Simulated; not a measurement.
Starting geometry of a relaxation of a model of amorphous gallium oxide (Ga$_{40}$O$_{60}$), as a machine-learned potential (CHGNet) and a short ab initio anneal left it, thermal displacements included (the thermostat lags, so the frame can be far hotter than the set 300 K). It is a model cell: composition and starting density were chosen by hand, and all elements were melted together.

```yaml
crystal:
  lattice:
    - [10.69548, 0.00000, 0.00000]
    - [0.00000, 10.69548, 0.00000]
    - [0.00000, 0.00000, 10.69548]
  atoms:
    - { symbol: Ga, position: [0.20960, 0.45897, 0.00157] }
    - { symbol: Ga, position: [0.49357, 0.97625, 0.14941] }
    - { symbol: Ga, position: [0.86309, 0.80920, 0.74927] }
    - { symbol: Ga, position: [0.91669, 0.44700, 0.07351] }
    - { symbol: Ga, position: [0.80207, 0.02939, 0.90158] }
    - { symbol: Ga, position: [0.29256, 0.77867, 0.56983] }
    - { symbol: Ga, position: [0.25393, 0.90223, 0.32680] }
    - { symbol: Ga, position: [0.83867, 0.49938, 0.39031] }
    - { symbol: Ga, position: [0.61108, 0.75892, 0.44300] }
    - { symbol: Ga, position: [0.61573, 0.55145, 0.61760] }
    - { symbol: Ga, position: [0.99498, 0.81946, 0.45268] }
    - { symbol: Ga, position: [0.77883, 0.16173, 0.13267] }
    - { symbol: Ga, position: [0.00774, 0.05096, 0.64978] }
    - { symbol: Ga, position: [0.18801, 0.74351, 0.11319] }
    - { symbol: Ga, position: [0.47185, 0.00476, 0.45251] }
    - { symbol: Ga, position: [0.65391, 0.10341, 0.62918] }
    - { symbol: Ga, position: [0.74976, 0.96056, 0.31634] }
    - { symbol: Ga, position: [0.13371, 0.54045, 0.51442] }
    - { symbol: Ga, position: [0.23063, 0.12269, 0.14299] }
    - { symbol: Ga, position: [0.97782, 0.92296, 0.16091] }
    - { symbol: Ga, position: [0.40138, 0.22859, 0.95667] }
    - { symbol: Ga, position: [0.13734, 0.37722, 0.28880] }
    - { symbol: Ga, position: [0.00294, 0.21285, 0.92351] }
    - { symbol: Ga, position: [0.44867, 0.27621, 0.64365] }
    - { symbol: Ga, position: [0.33321, 0.01919, 0.71800] }
    - { symbol: Ga, position: [0.42533, 0.47877, 0.39260] }
    - { symbol: Ga, position: [0.67292, 0.61271, 0.89001] }
    - { symbol: Ga, position: [0.92252, 0.50447, 0.77909] }
    - { symbol: Ga, position: [0.92561, 0.70195, 0.97964] }
    - { symbol: Ga, position: [0.20582, 0.20428, 0.48467] }
    - { symbol: Ga, position: [0.59121, 0.40812, 0.11164] }
    - { symbol: Ga, position: [0.13387, 0.96428, 0.90003] }
    - { symbol: Ga, position: [0.68570, 0.32657, 0.84676] }
    - { symbol: Ga, position: [0.69914, 0.66597, 0.16001] }
    - { symbol: Ga, position: [0.89669, 0.23931, 0.44998] }
    - { symbol: Ga, position: [0.33815, 0.69169, 0.89025] }
    - { symbol: Ga, position: [0.42194, 0.68198, 0.20296] }
    - { symbol: Ga, position: [0.63462, 0.27168, 0.36987] }
    - { symbol: Ga, position: [0.20501, 0.42140, 0.74416] }
    - { symbol: Ga, position: [0.53975, 0.83311, 0.75113] }
    - { symbol: O, position: [0.24895, 0.47682, 0.36805] }
    - { symbol: O, position: [0.96941, 0.83844, 0.88293] }
    - { symbol: O, position: [0.41466, 0.84635, 0.46976] }
    - { symbol: O, position: [0.81004, 0.14526, 0.31560] }
    - { symbol: O, position: [0.04801, 0.13901, 0.50397] }
    - { symbol: O, position: [0.51885, 0.71035, 0.89792] }
    - { symbol: O, position: [0.23060, 0.83435, 0.96572] }
    - { symbol: O, position: [0.91347, 0.91446, 0.33103] }
    - { symbol: O, position: [0.52460, 0.99767, 0.67478] }
    - { symbol: O, position: [0.80739, 0.64912, 0.75312] }
    - { symbol: O, position: [0.90880, 0.26853, 0.06889] }
    - { symbol: O, position: [0.15224, 0.87546, 0.46343] }
    - { symbol: O, position: [0.70878, 0.31376, 0.21069] }
    - { symbol: O, position: [0.75148, 0.72127, 0.99964] }
    - { symbol: O, position: [0.14576, 0.95213, 0.20282] }
    - { symbol: O, position: [0.31826, 0.07617, 0.53268] }
    - { symbol: O, position: [0.94970, 0.85581, 0.61040] }
    - { symbol: O, position: [0.76314, 0.34640, 0.46509] }
    - { symbol: O, position: [0.60019, 0.25016, 0.72309] }
    - { symbol: O, position: [0.34219, 0.18280, 0.78406] }
    - { symbol: O, position: [0.28111, 0.30694, 0.05145] }
    - { symbol: O, position: [0.05958, 0.48506, 0.66588] }
    - { symbol: O, position: [0.67559, 0.78963, 0.27659] }
    - { symbol: O, position: [0.82033, 0.11044, 0.56694] }
    - { symbol: O, position: [0.94846, 0.09093, 0.81457] }
    - { symbol: O, position: [0.38851, 0.07551, 0.04504] }
    - { symbol: O, position: [0.71725, 0.17097, 0.92406] }
    - { symbol: O, position: [0.87041, 0.00834, 0.05558] }
    - { symbol: O, position: [0.50341, 0.63202, 0.35230] }
    - { symbol: O, position: [0.26113, 0.54352, 0.84361] }
    - { symbol: O, position: [0.86247, 0.34383, 0.80642] }
    - { symbol: O, position: [0.37976, 0.02654, 0.29691] }
    - { symbol: O, position: [0.73033, 0.47758, 0.99510] }
    - { symbol: O, position: [0.30256, 0.60722, 0.05945] }
    - { symbol: O, position: [0.98024, 0.37952, 0.39594] }
    - { symbol: O, position: [0.58903, 0.72858, 0.62330] }
    - { symbol: O, position: [0.52875, 0.33515, 0.96616] }
    - { symbol: O, position: [0.35513, 0.83073, 0.74935] }
    - { symbol: O, position: [0.12802, 0.10496, 0.99928] }
    - { symbol: O, position: [0.49033, 0.42907, 0.57107] }
    - { symbol: O, position: [0.27047, 0.31850, 0.61349] }
    - { symbol: O, position: [0.72143, 0.91216, 0.80966] }
    - { symbol: O, position: [0.99292, 0.53853, 0.94387] }
    - { symbol: O, position: [0.41636, 0.82627, 0.14027] }
    - { symbol: O, position: [0.18983, 0.20003, 0.30102] }
    - { symbol: O, position: [0.25010, 0.72071, 0.27642] }
    - { symbol: O, position: [0.65969, 0.02076, 0.16679] }
    - { symbol: O, position: [0.54802, 0.15884, 0.49253] }
    - { symbol: O, position: [0.72020, 0.60247, 0.48026] }
    - { symbol: O, position: [0.08331, 0.43441, 0.12766] }
    - { symbol: O, position: [0.00023, 0.64939, 0.43998] }
    - { symbol: O, position: [0.83131, 0.53923, 0.21299] }
    - { symbol: O, position: [0.23592, 0.63063, 0.61366] }
    - { symbol: O, position: [0.54748, 0.59163, 0.11567] }
    - { symbol: O, position: [0.12062, 0.35248, 0.88376] }
    - { symbol: O, position: [0.16111, 0.98762, 0.72265] }
    - { symbol: O, position: [0.60981, 0.48865, 0.77148] }
    - { symbol: O, position: [0.64346, 0.93870, 0.45576] }
    - { symbol: O, position: [0.49722, 0.36988, 0.27894] }
    - { symbol: O, position: [0.01685, 0.73227, 0.12506] }
```

Computed with PBE, scalar-relativistic without spin-orbit coupling (plane waves to 420 eV, PAW). Sampling: the zone centre alone; Fermi-Dirac width 0.02 eV; no spin polarisation. The cell may change its volume and shape.

Bonds are counted up to Ga-Ga 2.68 Å, Ga-O 2.34 Å, O-O 1.58 Å. Two cations that share two anions don't count as bonded, nor two that share one unless they lie closer than Ga-Ga 2.61 Å.

### Question
What does the relaxation do?

### Answer
The energy falls by 119 meV/atom in 14 steps, and the largest force component goes from 3.65 to 0.010 eV/Å. The calculation finished and met its thresholds. The volume changes by -1.0 %, to 1211.1 Å³ (the energy change holds a step of up to some meV/atom where a fresh plane-wave basis is taken at the new cell). Stress components of up to 0.0 GPa stay. Mean coordination at one set of cut-offs (metal atoms count anions alone where O, N, F or Cl are present): Ga 4.50 to 4.60, O 3.00 to 3.07.

### Question
How do the atoms move (Å, apart from the cell's own change and a common shift)?

### Answer

```
atom     dx     dy     dz
----  -----  -----  -----
O84    0.55  -0.06  -0.45
Ga27  -0.44  -0.17   0.44
O50    0.28  -0.27  -0.45
O44    0.45  -0.27  -0.12
O47   -0.17  -0.33  -0.28
O67   -0.09  -0.20   0.37
O55    0.07   0.37   0.20
O86    0.15   0.28  -0.28
O70    0.20  -0.37   0.03
O100   0.00   0.40  -0.08
O87   -0.16   0.20   0.32
O46   -0.15   0.01  -0.37
Ga10   0.36   0.09   0.10
O57   -0.21   0.29  -0.11
O73    0.03  -0.34   0.14
O78   -0.02   0.31  -0.20
Ga32  -0.24  -0.21  -0.15
Ga38  -0.14   0.32   0.04
O45    0.01   0.26   0.23
O48   -0.03  -0.34  -0.07
O85    0.13   0.31   0.02
Ga3   -0.12  -0.15  -0.26
O88    0.00   0.32  -0.01
O41   -0.17   0.10   0.25
O97    0.26   0.05   0.18
O90    0.05   0.30   0.07
O79   -0.21  -0.23  -0.02
O60    0.29   0.12   0.02
O80    0.15   0.23  -0.13
Ga39  -0.06  -0.25  -0.14
Ga20   0.11   0.19   0.19
O82   -0.02  -0.26  -0.11
O69   -0.28   0.05  -0.03
Ga26  -0.15   0.11   0.21
O96   -0.13   0.24   0.08
O53   -0.19  -0.20   0.02
Ga33   0.06  -0.06   0.27
Ga13  -0.27   0.04  -0.02
Ga24   0.16   0.23  -0.02
O68   -0.10  -0.16   0.20
O62   -0.05  -0.23  -0.12
Ga34   0.19  -0.02   0.19
O83   -0.22   0.13  -0.03
O95    0.00  -0.23  -0.12
O42   -0.03  -0.09  -0.24
O81    0.15   0.06  -0.19
Ga5   -0.09  -0.22   0.09
Ga25  -0.06   0.21  -0.11
O91   -0.13  -0.16   0.11
O65   -0.19  -0.13   0.04
O99   -0.11   0.12   0.16
O94    0.17  -0.14  -0.05
Ga1   -0.03  -0.21   0.00
Ga31  -0.10  -0.10   0.17
O61    0.02  -0.13   0.17
O52    0.10  -0.16   0.09
Ga9   -0.19  -0.07  -0.04
O64    0.07   0.13   0.12
Ga8    0.14   0.10   0.07
Ga23  -0.15   0.08  -0.08
O72    0.17  -0.06   0.03
Ga28   0.04  -0.17  -0.04
Ga16   0.10   0.13  -0.07
Ga4   -0.16  -0.02   0.08
O59    0.17   0.04  -0.03
Ga14  -0.03  -0.08  -0.15
Ga37   0.05   0.02  -0.16
O71    0.03  -0.13   0.10
Ga7    0.14  -0.02   0.08
Ga18  -0.09   0.13   0.03
O51    0.15  -0.01   0.06
O54    0.02  -0.10   0.12
Ga15   0.06   0.12   0.10
O75    0.08   0.04  -0.13
O93    0.15   0.01  -0.03
Ga35   0.01  -0.12  -0.09
Ga40   0.03   0.09  -0.11
Ga6   -0.01   0.13   0.07
Ga22  -0.09   0.10  -0.07
Ga36  -0.04  -0.13  -0.03
O89   -0.03  -0.02  -0.13
O66   -0.12  -0.01   0.06
Ga30   0.07  -0.08  -0.08
O92    0.06   0.07   0.09
Ga19  -0.06   0.08  -0.07
O49    0.05   0.10  -0.04
Ga11  -0.01  -0.12   0.02
Ga29  -0.01   0.12  -0.01
Ga21  -0.03  -0.10   0.00
O58    0.05   0.08  -0.05
O43   -0.04  -0.02  -0.09
O98    0.01   0.08   0.05
O63    0.00  -0.02   0.09
Ga2   -0.06   0.05   0.03
O76   -0.03  -0.02  -0.08
O77   -0.03  -0.01   0.07
Ga17  -0.03   0.03   0.05
Ga12  -0.01  -0.03   0.03
O74   -0.02  -0.03  -0.01
O56    0.01  -0.01   0.02
```
